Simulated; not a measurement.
Take AlNi₃ in the Cu3Au type structure (space group Pm-3m, No. 221; a = 3.5668 Å; weakly magnetic (sensitive to the mesh)) as the base.

(Cell as relaxed with PBE.)

Levels (PAW): PBE (420 eV, no spin-orbit coupling); PBEsol (420 eV, no SOC).

Each level relaxes its own structure.

```json
[
 {"quantity": "volume per atom", "PBE": "11.34 Å³", "PBEsol": "10.90 Å³"},
 {"quantity": "lattice parameter a", "PBE": "3.567 Å", "PBEsol": "3.519 Å"},
 {"quantity": "band gap", "PBE": "zero", "PBEsol": "zero"},
 {"quantity": "magnetic state", "PBE": "weakly magnetic (sensitive to the mesh)", "PBEsol": "weakly magnetic (sensitive to the mesh)"},
 {"quantity": "largest site moment", "PBE": "0.27 μB", "PBEsol": "0.24 μB"}
]
```

PBE's volume per atom lies 0.449 Å³ above PBEsol's (4.1 %); PBE's lattice parameter a lies 0.048 Å above PBEsol's (1.4 %); the two agree on the band gap and magnetic state. Neither level is exact; PBEsol is the comparison here, not a measurement.

The magnetic state is the one reached from the starting moments; the real material's order can differ, and small cells can't hold many antiferromagnetic ones. Stability against distortions was not tested.
